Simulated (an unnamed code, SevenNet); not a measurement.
**Equilibrium lattice constant a of cubic perovskite CsPbF3 at several levels of theory**

No measured value is used here.

```csv
level (code),value (Å)
SevenNet-l3i5 (SevenNet),4.900
LDA (unnamed code),4.729
PBE (unnamed code),4.906
rVV10 (unnamed code),___
PBE0 (unnamed code),4.865
```

Some entries are withheld; supply them.


- rVV10 (unnamed code), value (Å): 4.855

Density-functional levels without +SOC have no spin–orbit coupling. SevenNet-l3i5, LDA, PBE, rVV10, PBE0: the relaxation could not lower the start's symmetry, so the cell can be a saddle point above a distorted one. Cutoffs and k meshes differ between the levels. The unnamed code's density-functional and Hartree–Fock values are scalar-relativistic unless marked +SOC, with PAW data made under PBE.

Machine-learned potentials (SevenNet-l3i5) are trained on DFT data, which may include these solids.
